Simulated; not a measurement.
# Li2NiO2: non-magnetic

Start from Li2NiO2 (space group P-3m1, No. 164; a = 3.0945 Å, c = 5.0245 Å; ferromagnetic; a cell from a computed database, its experimental status unchecked).

The change: the non-magnetic state is imposed and the cell is relaxed again.

Calculations: plane-wave PAW DFT at the PBEsol+U (U_eff on d states: Ni 6.20 eV) level (unnamed code 420 eV), no SOC. Γ-centred 17×17×10 mesh, Fermi–Dirac width 0.05 eV, for the changed cell.

- Volume per atom: 8.26 Å³ (base 8.33 Å³)
- Lattice parameter a: 3.166 Å (base 3.094 Å)
- c/a ratio: 1.502 (base 1.624)
- Space group (of the atoms, moments ignored): P-3m1 (No. 164) (base P-3m1 (No. 164))
- Shortest interatomic distance: 1.915 Å (base 1.889 Å)
- Energy relative to the base (σ→0): +0.51 eV/atom (to 0.01 eV only: unlike meshes or grids)
- Band gap: zero (base 3.35 eV)

Final structure:

```xyz
5
Lattice="3.1662 0.0000 0.0000 -1.5831 2.7420 0.0000 0.0000 0.0000 4.7566" Properties=species:S:1:pos:R:3 pbc="T T T"
Li     0.0000     1.8280     4.0134
Li     1.5831     0.9140     0.7433
Ni     0.0000     0.0000     2.3783
O      1.5831     0.9140     3.4438
O      0.0000     1.8280     1.3128
```

Cost of the whole job for the changed cell (relaxation, final SCF and bands): around 2.4 core-minutes (rough).

Other magnetic orders, which the real material may have, were not ruled out. Stability against distortions was not tested. Where the two band edges lie in opposite spin channels, the gap is a spin-flip gap. Spin-polarised in the final run: base; the other runs are not. Li2NiO2 has a high density of states at the Fermi level and may be magnetic at this level. The U values are a database's picks, fitted on other projectors than the ortho-atomic ones used here.
